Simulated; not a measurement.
# AgCl: response to strain

Take AgCl in the rock salt structure (space group Fm-3m, No. 225) as the base.

```xyz
2
Lattice="0.0000 2.7237 2.7237 2.7237 0.0000 2.7237 2.7237 2.7237 0.0000" Properties=species:S:1:pos:R:3 pbc="T T T"
Ag     0.0000     0.0000     0.0000
Cl     2.7237     2.7237     2.7237
```

Cartesian axes are those of the cell as printed.

Strains are applied to the cell and any free atomic positions relax; under biaxial strain the out-of-plane vector relaxes too.

Level of theory: PBEsol (PAW, no spin-orbit coupling).

Notes on the quantities. energy relative to the base: free energy F.

| biaxial strain, plane normal [001], relaxed out of plane (%) | energy relative to the base (meV/atom) |
|---|---|
| 0 | 0.0 |
| 0.5 | 0.2 |
| 1 | 0.8 |
| 1.5 | 1.7 |
| 2 | 3.0 |
| 2.5 | ? |
| 3 | 6.2 |

### Question
Fit ΔE = Aε² + Bε³ (ε in %) to the rows shown and predict the withheld row.

### Answer
Least squares on the printed values gives A = 0.851 and B = -0.054 meV/atom (largest residual 0.0 meV/atom); this predicts 4.5 meV/atom, and the run gives 4.5 meV/atom, in agreement.

Stability against distortions was not tested.
